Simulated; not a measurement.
Defect calculation: C vacancy + C vacancy + Er interstitial in diamond

The numbers are results of PBE, PAW (plane waves to 420 eV), not measurements. A 2×2×2 supercell of 64 sites was used; the energies come from a 2×2×2 shifted sampling of its zone. Sites at the start: the C site; C 1.55 Å away; midway between the emptied sites. Finite-size correction: monopole term and site-potential alignment. Dielectric constants: PBE linear response of the host. Host gap at this level: 4.13 eV. These values are not converged in cell size to better than tenths of an eV. PBE underestimates the host's gap, which shifts levels and can delocalise carriers. Spin–orbit coupling is left out, and no Hubbard U is applied to the open shells. Each state is the lowest found from its start.

```json
[
 {"charge": "+1†", "moment (μB)": "1.0", "point group": "–", "largest move off a lattice site (Å)": "0.19", "image correction with alignment (eV)": "0.99"},
 {"charge": "0", "moment (μB)": "2.0", "point group": "D3d", "largest move off a lattice site (Å)": "0.18", "image correction with alignment (eV)": "0.00"},
 {"charge": "−1†", "moment (μB)": "1.0", "point group": "–", "largest move off a lattice site (Å)": "0.18", "image correction with alignment (eV)": "-0.25"},
 {"charge": "−2†", "moment (μB)": "2.0", "point group": "–", "largest move off a lattice site (Å)": "0.19", "image correction with alignment (eV)": "0.23"}
]
```

† Not settled in this cell, so no level is given: charge +1: a level filled in part, carriers not clearly localised; charge −1: a large or scattered potential alignment; charge −2: a level filled in part, a large or scattered potential alignment.

Point groups are those of the whole cell at tolerances of 0.03 and 0.1 Å ("near" where only the looser one holds); none is given for unsettled states.

Starting moments that weren't kept: charge +1 began with 3 μB and ended with 1.0; charge −1 began with 3 μB and ended with 1.0.

Flagged in the runs: a doubtful potential alignment.

All states together cost roughly 60 core-minutes.
